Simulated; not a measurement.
A structure of CuGa(Se,Te)2 alloy cell Cu2Ga2SeTe3 (chalcopyrite start) off equilibrium:

```yaml
crystal:
  lattice:
    - [5.97813, -0.00011, 0.00241]
    - [-0.00011, 5.97787, 0.00214]
    - [0.00480, 0.00427, 11.91570]
  atoms:
    - { symbol: Cu, position: [0.00029, 0.01966, 0.00005] }
    - { symbol: Cu, position: [0.50024, 0.50002, 0.50000] }
    - { symbol: Cu, position: [0.01229, 0.48952, 0.23878] }
    - { symbol: Cu, position: [0.51154, 0.01056, 0.76149] }
    - { symbol: Ga, position: [0.00031, 0.99987, 0.50001] }
    - { symbol: Ga, position: [0.50099, 0.47861, 0.00012] }
    - { symbol: Ga, position: [0.48588, 0.01372, 0.23677] }
    - { symbol: Ga, position: [0.98514, 0.48682, 0.76283] }
    - { symbol: Te, position: [0.26350, 0.25061, 0.63108] }
    - { symbol: Te, position: [0.76296, 0.74990, 0.11935] }
    - { symbol: Se, position: [0.75045, 0.23904, 0.88115] }
    - { symbol: Te, position: [0.25121, 0.73623, 0.36905] }
    - { symbol: Se, position: [0.24079, 0.25001, 0.11878] }
    - { symbol: Te, position: [0.73475, 0.74997, 0.63095] }
    - { symbol: Te, position: [0.75009, 0.26452, 0.36888] }
    - { symbol: Te, position: [0.24957, 0.76095, 0.88069] }
```

Method: PBE (plane waves to 420 eV, PAW). Scalar-relativistic, without spin–orbit coupling. Its k-point mesh 4×4×2, Fermi–Dirac width 0.01 eV.

Question: What forces act on the atoms (eV/Å, in the order given), and what is the pressure?

Answer: 
```tsv
atom	Fx	Fy	Fz
Cu1	-0.001	0.013	0.001
Cu2	0.016	0.057	0.001
Cu3	0.006	0.017	0.044
Cu4	0.011	-0.024	-0.042
Ga5	0.010	-0.167	-0.005
Ga6	-0.042	0.162	-0.028
Ga7	0.089	-0.254	0.283
Ga8	0.117	0.207	-0.269
Te9	-0.106	0.015	-0.020
Te10	-0.074	0.000	0.063
Se11	-0.100	-0.052	0.053
Te12	0.006	0.144	0.026
Se13	0.046	0.080	-0.047
Te14	0.021	-0.030	-0.026
Te15	-0.034	0.015	0.017
Te16	0.033	-0.182	-0.053
```

Pressure: 0.34 GPa.
